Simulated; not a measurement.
GaN: response to strain

The reference is GaN in the zinc blende structure (space group F-43m, No. 216).

```
GaN
1.0
    0.00000     2.27425     2.27425
    2.27425     0.00000     2.27425
    2.27425     2.27425     0.00000
Ga N
1 1
Direct
  0.00000   0.00000   0.00000
  0.25000   0.25000   0.25000
```

Cartesian axes are those of the cell as printed.

Strains are applied to the cell and any free atomic positions relax; under biaxial strain the out-of-plane vector relaxes too.

Level of theory: PBE, no SOC.

Candidates:
(a) biaxial strain +1.50 %, plane normal [001], relaxed out of plane
(b) biaxial strain +3.00 %, plane normal [001], relaxed out of plane
(c) biaxial strain +0.50 %, plane normal [001], relaxed out of plane
(d) biaxial strain +2.50 %, plane normal [001], relaxed out of plane
(e) biaxial strain −0.50 %, plane normal [001], relaxed out of plane

Notes on the quantities. in-plane stress: mean in-plane stress (compression positive).

Question: Order them by in-plane stress, lowest first.

Answer: (b) biaxial strain +3.00 %, plane normal [001], relaxed out of plane (-6.7 GPa), (d) biaxial strain +2.50 %, plane normal [001], relaxed out of plane (-5.7 GPa), (a) biaxial strain +1.50 %, plane normal [001], relaxed out of plane (-3.5 GPa), (c) biaxial strain +0.50 %, plane normal [001], relaxed out of plane (-1.2 GPa), (e) biaxial strain −0.50 %, plane normal [001], relaxed out of plane (+1.3 GPa)

Whether these cells are dynamically stable was not tested. This is not the structure that GaN has at room temperature and ambient pressure.
